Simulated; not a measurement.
Start of a relaxation of wurtzite AlN, (0001) cell, strained to GaN +1.0% (held in plane at the lattice of GaN strained by +1 %):

```xyz
4
Lattice="3.2503 0.0000 0.0000 -1.6252 2.8149 0.0000 0.0000 0.0000 4.8863" Properties=species:S:1:pos:R:3 pbc="T T T"
Al     0.0000     1.8766     0.0000
N      0.0000     1.8766     1.8372
Al     1.6252     0.9383     2.4431
N      1.6252     0.9383     4.2804
```

Calculation: PBE (plane waves to 420 eV, PAW). No spin–orbit coupling. Its k-point mesh 12×12×6, Fermi–Dirac width 0.01 eV.

Held fixed: cell quantities a, b, angles; free forces relaxed under 0.01 eV/Å.

Problem. What does it relax into, and how much energy is released?

Solution. The energy falls by 0.086 eV, and the end has space group P6_3mc, which the start had and the run cannot lower.

```xyz
4
Lattice="3.2503 0.0000 0.0000 -1.6252 2.8149 0.0000 0.0000 0.0000 4.8985" Properties=species:S:1:pos:R:3 pbc="T T T"
Al     0.0000     1.8766    -0.0401
N      0.0000     1.8766     1.8820
Al     1.6252     0.9383     2.4091
N      1.6252     0.9383     4.3313
```
